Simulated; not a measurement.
Consider HfN in the rock salt structure (space group Fm-3m, No. 225; relaxed with 0.1 eV smearing).

```
HfN
1.0
    0.00000     2.27415     2.27415
    2.27415     0.00000     2.27415
    2.27415     2.27415     0.00000
N Hf
1 1
Direct
  0.00000   0.00000   0.00000
  0.50000   0.50000   0.50000
```

Cartesian axes are those of the cell as printed.

Level of theory: DFT with PBE, PAW potentials and a 420 eV plane-wave cutoff, scalar-relativistic without spin-orbit coupling, earlier PAW set.

The change: a pure shear with ε_yz = ε_zy = 0.0347, atoms relaxed at fixed cell.

Question: Predict the stress tensor and what it implies for the stiffness.

Answer: Stress of the strained cell less that of the base (GPa, compression positive):
```
   -0.3     0.0     0.0
    0.0     0.8    -8.4
    0.0    -8.4     0.8
```

Then −Δσ/γ with γ = 2ε = 0.0694 gives secant stiffness values (nonlinear terms included at this strain): C44 ≈ 121 GPa.

As a check, the harmonic strain energy −½ V₀ Δσ:ε is 21 meV/atom; the computed energy rise is 21 meV/atom.

Stability against distortions was not tested. The final runs are not spin-polarised.
